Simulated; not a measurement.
# How far PBE and r2SCAN part for Mg2OsH6, uniaxial strain ε_zz = +0.40 %

Take Mg₂OsH₆ (space group Fm-3m, No. 225; a = 6.680 Å; a cell from a computed database, its experimental status unchecked) as the base. Axes: x, y, z lie along the cube axes.

(Cell as relaxed with PBE.)

Levels (PAW, earlier PAW set): PBE (420 eV, spin-orbit coupling left out); r2SCAN (500 eV, spin-orbit coupling left out).

Each level relaxes its own structure.

```json
[
 {"base": "volume per atom", "PBE": "8.28 Å³", "r2SCAN": "8.15 Å³"},
 {"base": "lattice parameter a", "PBE": "6.680 Å", "r2SCAN": "6.646 Å"},
 {"base": "band gap", "PBE": "3.32 eV", "r2SCAN": "3.82 eV"}
]
```

Now apply this change: uniaxial strain ε_zz = +0.40 %, all other strain components held at zero; the atoms relax in the strained cell.

```csv
quantity,PBE,r2SCAN
"stress (xx, yy, zz, yz, xz, xy; compression positive)","(-0.16, -0.16, -0.60, 0.00, 0.00, 0.00) GPa","(-0.18, -0.18, -0.65, 0.00, 0.00, 0.00) GPa"
"valley order (the lowest conduction-band minima on the path, energy above the VBM, named in the base's zone)","a point along [100], about 0.8 Å⁻¹ from Γ 3.30 eV; a point along [001], about 0.8 Å⁻¹ from Γ 3.30 eV; L along [1-11] 3.65 eV","a point along [100], about 0.8 Å⁻¹ from Γ 3.81 eV; a point along [001], about 0.8 Å⁻¹ from Γ 3.81 eV; L along [1-11] 4.30 eV"
```

Both order the valleys alike. Neither level is exact; r2SCAN is the comparison here, not a measurement.

With Os present, leaving out spin-orbit coupling can change the band edges. Stability against distortions was not tested.
